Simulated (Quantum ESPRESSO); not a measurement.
**How a calculation on Mg6CdMo (Amm2, 8 atoms in the cell) responds to its settings**

```
Mg6CdMo
1.0
    4.90108     0.00000     0.00000
    0.00000     3.10214     5.37157
    0.00000    -3.10214     5.37157
Mg Cd Mo
6 1 1
Direct
  0.50000   0.33526   0.83030
  0.50000   0.83030   0.33526
  0.00000   0.15054   0.67506
  0.00000   0.67506   0.15054
  0.00000   0.67526   0.67526
  0.00000   0.16736   0.16736
  0.50000   0.33377   0.33377
  0.50000   0.83244   0.83244
```
Moments meant for the start (each program seeds them in its own way; μB, in the order of the atoms Mg Mg Mg Mg Mg Mg Cd Mo): 0.0 0.0 0.0 0.0 0.0 0.0 0.0 2.0.

Base run A: PBEsol, GBRV 1.5 ultrasoft (PBESOL) pseudopotentials (Quantum ESPRESSO), self-consistent single point.

Its settings: ecutwfc = 40 Ry; ecutrho = 320 Ry; occupations = smearing; smearing = gaussian; degauss = 0.0147 Ry; nspin = 2; potentials = {Mg: mg_pbesol_v1.4.uspp.F.UPF, Cd: cd_pbesol_v1.uspp.F.UPF, Mo: mo_pbesol_v1.uspp.F.UPF}; K_POINTS = automatic 6 5 5 0 0 0; conv_thr = 1e-11 Ry; mixing_beta = 0.3.

The starting cell comes from a database of computed structures (which also holds hypothetical and non-ambient phases and stackings), without a prior relaxation at this level. The starting moments vanished: the run ended non-magnetic.

ΔF is the free energy per atom less that of run A. 

Run A gave: pressure (GPa) -2.05; largest force (eV/Å) 0.216; size of the net moment (μB/atom) 0.00; k-points 36.

Runs:
- B: K_POINTS = automatic 4 4 4 0 0 0
- C: K_POINTS = automatic 4 4 4 1 1 1
- D: K_POINTS = automatic 5 4 4 0 0 0
- E: K_POINTS = automatic 5 4 4 1 1 1
- F: K_POINTS = automatic 6 5 5 1 1 1

Task: What does run B change against A?

Result: The free energy goes up by 7.5 meV/atom, the pressure moves little (-2.05 to -1.98 GPa) and the largest force hardly changes (0.216 to 0.211 eV/Å).

Task: What does run E change against A?

Result: The free energy goes down by 1.9 meV/atom, the pressure stays near -2.06 GPa while the zz stress (positive for compression) goes from -1.95 to -2.34 GPa and the largest force goes from 0.216 to 0.233 eV/Å.

Task: What does run C change against A?

Result: The free energy goes down by 4.8 meV/atom, the pressure stays near -2.08 GPa while the yy stress (positive for compression) goes from -2.10 to -1.80 GPa and the largest force goes from 0.216 to 0.186 eV/Å.

| run | ΔF (meV/atom) | pressure (GPa) | largest force (eV/Å) | size of the net moment (μB/atom) | k-points |
|---|---|---|---|---|---|
| A | 0.00 | -2.05 | 0.216 | 0.00 | 36 |
| B | 7.5 | -1.98 | 0.211 | 0.02 | 21 |
| C | -4.8 | -2.08 | 0.186 | 0.00 | 12 |
| D | 6.2 | -1.93 | 0.151 | 0.07 | 21 |
| E | -1.93 | -2.06 | 0.233 | 0.00 | 18 |
| F | 2.2 | -1.99 | 0.172 | 0.04 | 27 |
